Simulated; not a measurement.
Take HfO2 (space group P4_2/nmc, No. 137; a = 3.5675 Å, c = 5.1667 Å) as the base.

Levels (PAW, earlier PAW set): PBEsol (420 eV, no spin-orbit coupling); HSE06 (420 eV, spin-orbit coupling left out).

The geometry is relaxed with PBEsol.

- PBEsol band gap: 4.57 eV

With HSE06 at the same geometry, the band gap goes up by 1.77 eV (4.57 eV → 6.34 eV).

Single points use the geometry relaxed with PBEsol. HSE06 was sampled on its mesh, a few special points and the semilocal edge points, so its gap is an upper bound. With Hf present, leaving out spin-orbit coupling can change the band edges. No phonon test of stability was made. This is not the structure that HfO2 has at room temperature and ambient pressure.
